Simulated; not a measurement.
Start of a relaxation of (Ga,In)(As,P) alloy cell Ga5In3As6P2 (zinc blende start), prepared with a machine-learned potential:

```
CELL_PARAMETERS angstrom
     -0.00205     5.85764     5.85902
      5.85744    -0.00087     5.85785
      5.86004     5.85906    -0.00347
ATOMIC_POSITIONS crystal
  Ga 0.99984 0.00563 0.00884
  In 0.00077 0.00781 0.48604
  In 0.98702 0.49262 0.01243
  In 0.99692 0.50057 0.49917
  Ga 0.49282 0.98878 0.00943
  Ga 0.50366 0.00191 0.49507
  Ga 0.50671 0.50253 0.00751
  Ga 0.50831 0.50433 0.48112
  P  0.13914 0.11442 0.11108
  As 0.13558 0.11090 0.63845
  As 0.13695 0.63611 0.11000
  As 0.14328 0.61880 0.62309
  As 0.62461 0.12491 0.12263
  As 0.60934 0.12996 0.63327
  P  0.60829 0.63176 0.12940
  As 0.60674 0.62895 0.63247
```

Computed with PBE (plane waves to 420 eV, PAW). No spin–orbit coupling. Its k-point mesh 4×4×4, Fermi–Dirac width 0.01 eV.

Held fixed: nothing of the cell; free forces relaxed under 0.03 eV/Å.

### Question
What does it relax into, and how much energy is released?

### Answer
The energy falls by 0.153 eV, and the end has space group P1.

```
CELL_PARAMETERS angstrom
     -0.01607     5.86127     5.85909
      5.84778    -0.00588     5.84890
      5.84957     5.85286    -0.00766
ATOMIC_POSITIONS crystal
  Ga 0.00317 0.00207 0.00296
  In 0.00077 0.00312 0.49306
  In 0.99489 0.49549 0.00494
  In 0.99776 0.49983 0.50004
  Ga 0.49433 0.99505 0.00452
  Ga 0.50055 0.00041 0.49949
  Ga 0.50139 0.50253 0.00363
  Ga 0.50239 0.50273 0.49156
  P  0.13541 0.11526 0.11514
  As 0.13524 0.11414 0.63566
  As 0.13493 0.63505 0.11482
  As 0.14106 0.61956 0.62014
  As 0.62548 0.12490 0.12498
  As 0.61107 0.13010 0.62965
  P  0.61161 0.62992 0.12914
  As 0.60997 0.62986 0.63027
```
